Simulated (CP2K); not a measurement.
Worked example: self-consistent single point of CsI (P4mm, 2 atoms in the cell) in CP2K.

Level of theory: PBEsol, GPW, DZVP-MOLOPT-SR-GTH basis, GTH-PBE potentials (GTH_POTENTIALS) (CP2K).

The change in words: 1 x 1 x 1 supercell, one I atom moved by 0.02 angstrom along z. Reference geometry:
```xyz
2
Lattice="4.5563 0.0000 0.0000 0.0000 4.5563 0.0000 0.0000 0.0000 4.5563" Properties=species:S:1:pos:R:3 pbc="T T T"
Cs     0.0000     0.0000     0.0000
I      2.2781     2.2781     2.2781
```

Reference input (self-consistent single point, DFT PBEsol, GPW, DZVP-MOLOPT-SR-GTH basis, GTH-PBE potentials (GTH_POTENTIALS)): CUTOFF = 500 Ry; REL_CUTOFF = 40 Ry; SMEAR/METHOD = FERMI_DIRAC; ELECTRONIC_TEMPERATURE = 116.05 K; KPOINTS/SCHEME = MONKHORST-PACK 4 4 4; GAMMA_CENTERED = T; XC_FUNCTIONAL = PBE:PBESOL; Cs/BASIS_SET = DZVP-MOLOPT-SR-GTH; Cs/POTENTIAL = GTH-PBE-q9; I/BASIS_SET = DZVP-MOLOPT-SR-GTH; I/POTENTIAL = GTH-PBE-q7; METHOD = GPW. This run's input differs from it in these lines:

```diff
@@ -74,3 +74,3 @@
       Cs       0.00000000     0.00000000     0.00000000
-      I        2.27814500     2.27814500     2.27814500
+      I        2.27814500     2.27814500     2.29814711
     &END COORD
```

Log, with long lists cut:

```
 SCF WAVEFUNCTION OPTIMIZATION

  Step     Update method      Time    Convergence         Total energy    Change
     1 NoMix/Diag. 0.40E+00      -     2.05345245       -31.7039003290 -3.17E+01
     2 Broy./Diag. 0.40E+00      -     0.01866309       -31.6350315907  6.89E-02
     3 Broy./Diag. 0.40E+00      -     0.10565711       -31.5863846649  4.86E-02
     4 Broy./Diag. 0.40E+00      -     0.01221656       -31.6559296606 -6.95E-02
     5 Broy./Diag. 0.40E+00      -     0.00414082       -31.6693063107 -1.34E-02
     6 Broy./Diag. 0.40E+00      -     0.01044999       -31.6544761882  1.48E-02
   [... 6 lines left out ...]
    13 Broy./Diag. 0.40E+00      -     0.00000384       -31.6394911679  1.08E-05
    14 Broy./Diag. 0.40E+00      -     0.00000040       -31.6394874633  3.70E-06
    15 Broy./Diag. 0.40E+00      -     0.00000054       -31.6394852843  2.18E-06
    16 Broy./Diag. 0.40E+00      -     0.00000009       -31.6394847128  5.72E-07
  *** SCF run converged in    16 steps ***

  Overlap energy of the core charge distribution:               0.00000000000000
  Self energy of the core charge distribution:                -66.99751304629606
  Core Hamiltonian energy:                                     13.15379662211071
  Hartree energy:                                              27.61808346081209
  Exchange-correlation energy:                                 -5.41385174940547
  Electronic entropic energy:                                  -0.00000000000000
  Fermi energy:                                                 0.14470813954524

  Total energy:                                               -31.63948471277874
  Total energy (extrapolated to T->0):                        -31.63948471277874

                     Mulliken Population Analysis

   [... lines left out ...]

 STRESS| Analytical stress tensor [bar]
 STRESS|                        x                   y                   z
 STRESS|      x       -8.62887443941E+02   1.20641145887E-05   1.07673407993E-05
 STRESS|      y        1.20641145887E-05  -8.62887443928E+02   1.07679817280E-05
 STRESS|      z        1.07673407993E-05   1.07679817280E-05  -8.68844646231E+02
 STRESS| 1/3 Trace                                            -8.64873178033E+02
```

The run converged in 16 iterations. Against the reference run the free energy is nearly the same (within 1 meV/atom), the pressure stays at -0.09 GPa, the largest force goes from 0.000 to 0.016 eV/Å and the gap on the mesh stays at 3.667 eV.

The starting cell has typed, rounded lattice constants, without a prior relaxation at this level. Its lattice was rescaled by up to half a per cent. For this run, on top of that: 1 x 1 x 1 supercell, one I atom moved by 0.02 angstrom along z. Spin-orbit coupling is off. Values carry the incompleteness of an atom-centred basis. The potentials were made for another functional than the one used.
